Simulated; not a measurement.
# Cd(GaSe2)2: energy against strain

Cd(GaSe2)2 (I-4, 27.004 Å³/atom and stress up to 0.01 GPa in the relaxed cell, c along z) under an equal strain ε in the (001) plane with the normal axis free, as in a coherent film. PBE in a plane-wave DFT program (PAW, default set), 420 eV, 8×8×8 Γ-centred mesh, Fermi-Dirac smearing 0.05 eV; ions are relaxed, or left where forces stay under 0.02 eV/Å, within the symmetry of each cell. Against the start cell, which lies near the measured one, the relaxed cell differs by 6.8 % in volume and 2.3 % in c; the values below rest on it.

Here s stands for strain and y for E less E0.

| strain (%) | E less E0 (meV/atom) |
|---|---|
| -3.00 | ? |
| -1.50 | 1.53 |
| -0.75 | 0.37 |
| 0.00 | 0.00 |
| 0.75 | 0.38 |
| 1.50 | 1.48 |

Question: Fit y against s with a parabola, and predict the withheld value at s = -3.00.

Answer: Least squares gives y = -0.001 - 0.0120·s + 0.6692·s². Residuals (row less fit): 0.007, -0.014, 0.001, 0.014, -0.007; standard error 0.016 (degrees of freedom: 2). The quadratic coefficient over the volume, 0.6692 meV × 10⁴ × 0.1602 / 27.004 Å³, is the biaxial elastic modulus of this plane = 39.7 ± 0.4 GPa (± standard error of the fit, which holds the terms cut off). At the withheld row, y = -0.001 - 0.0120 × (-3.00) + 0.6692 × (-3.00)² = 6.058 meV/atom. The calculation gives 6.43 meV/atom, 0.372 meV/atom above the prediction (5.8 % of the range of y in the table). The row lies outside the fitted rows, so this is an extrapolation. From the scatter of the fitted rows alone, a prediction at this place has a standard error of 0.064 meV/atom, so the miss is 5.8 times that.

A polynomial of degree 3 through the 8 other runs of the series gives 6.39 there, so most of the miss is curvature that the fit leaves out. The start is a measured cell from the literature; how it stands against other phases or cation orders wasn't checked. Rows are the converged runs of the series near zero and its far end; series whose fitted rows scatter by over a few per cent of the range, as at a crossing or softening among them, aren't shown in this form, nor equations of state whose B0' disagrees with the runs' pressures. Most that stay on the fit to the last digits aren't either.
